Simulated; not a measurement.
TiC: response to strain

The parent structure is TiC in the rock salt structure (space group Fm-3m, No. 225; a = 4.333 Å; relaxed with 0.1 eV smearing). Axes: x, y, z lie along the cube axes.

Strains are applied to the cell and any free atomic positions relax; under biaxial strain the out-of-plane vector relaxes too; under stress the whole cell relaxes.

Method: PBE, without spin-orbit coupling, earlier PAW set.

Notes on the quantities. energy relative to the base: free energy F; pressure: mean of the normal stresses, compression positive.

```csv
variant,energy relative to the base,pressure,shortest interatomic distance
base,0 meV/atom,0.0 GPa,2.166 Å
"biaxial strain +1.16 %, plane normal [111], relaxed out of plane",+4.4 meV/atom,-4.0 GPa,2.178 Å
isotropic strain −1.19 %,+10 meV/atom,9.7 GPa,2.141 Å
isotropic strain +3.02 %,+60 meV/atom,-18.6 GPa,2.232 Å
uniaxial strain ε_xx = −0.93 %,+1.4 meV/atom,2.4 GPa,2.146 Å
uniaxial strain ε_xx = −0.67 %,+0.7 meV/atom,1.7 GPa,2.152 Å
uniaxial strain ε_xx = +3.52 %,+18 meV/atom,-7.5 GPa,2.166 Å
uniaxial strain ε_yy = −5.97 %,+72 meV/atom,19.5 GPa,2.037 Å
"uniaxial stress, 0.5 GPa compression along x",0.0 meV/atom,–,2.164 Å
tensor shear ε_xy = −0.49 %,+0.5 meV/atom,0.0 GPa,2.166 Å
```

Beyond what the load breaks, stability against distortions was not tested. The final runs are not spin-polarised.
